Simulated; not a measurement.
Start from KCl in the rock salt structure (space group Fm-3m, No. 225; a = 6.381 Å). Axes: x, y, z lie along the cube axes.

Calculations: PBE (PAW; 420 eV plane waves; scalar-relativistic without spin-orbit coupling).

Strains are applied to the cell and any free atomic positions relax; under biaxial strain the out-of-plane vector relaxes too.

One change was made to it. Results:

The energy goes up by 3.6 meV/atom; the band gap grows by 0.10 eV to 5.15 eV; the shortest interatomic distance shrinks by 0.064 Å to 3.127 Å; the valence-band top at Γ (three highest levels, from the VBM) becomes 0.00, 0.00, -0.02 eV (base: 0.00, 0.00, 0.00 eV).

Problem. Which change produced these results?
A) biaxial strain −2.00 %, plane normal [001], relaxed out of plane
B) biaxial strain +2.00 %, plane normal [001], relaxed out of plane
C) biaxial strain −1.50 %, plane normal [001], relaxed out of plane

Solution. A, biaxial strain −2.00 %, plane normal [001], relaxed out of plane. For comparison, the valence-band top at Γ in the other runs: biaxial strain +2.00 %, plane normal [001], relaxed out of plane gives 0.00, -0.01, -0.01 eV; biaxial strain −1.50 %, plane normal [001], relaxed out of plane gives 0.00, 0.00, -0.01 eV.

Gaps are read on the SCF mesh and a high-symmetry path. No phonon test of stability was made.
